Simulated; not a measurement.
Take Cs2AgBiBr6 (space group Fm-3m, No. 225; a = 11.477 Å) as the base. Axes: x, y, z lie along the cube axes.

All numbers come from Kohn–Sham DFT with the PBE functional, run with PAW and 420 eV plane waves, without spin-orbit coupling, earlier PAW set.

For the base:

Hole mass: 0.21 mₑ along k, 0.82 mₑ across (at X)

One thing is altered: tensor shear ε_yz = −0.22 % (engineering shear γ = -0.0044); the atoms relax in the strained cell.

Problem. What happens to the hole mass, valley order and stress?

Solution. The hole mass is still 0.21 mₑ along k, 0.82 mₑ across (at X); the valley order (the lowest conduction-band minima on the path, energy above the VBM, named in the base's zone) amounts to L along [1-1-1] 1.33 eV; L along [1-11] 1.33 eV; a point along [011], about 0.3 Å⁻¹ from Γ 2.01 eV; a point along [01-1], about 0.3 Å⁻¹ from Γ 2.02 eV; the stress (xx, yy, zz, yz, xz, xy; compression positive) comes out as (0.01, 0.01, 0.01, 0.03, 0.00, 0.00) GPa.

With Bi present, leaving out spin-orbit coupling can change the band edges. The levels and masses belong to the bands next to the band gap. Masses are band curvatures over ±0.01 Å⁻¹ around the edge. Along k means along the line from Γ to the band edge. Whether these cells are dynamically stable was not tested.
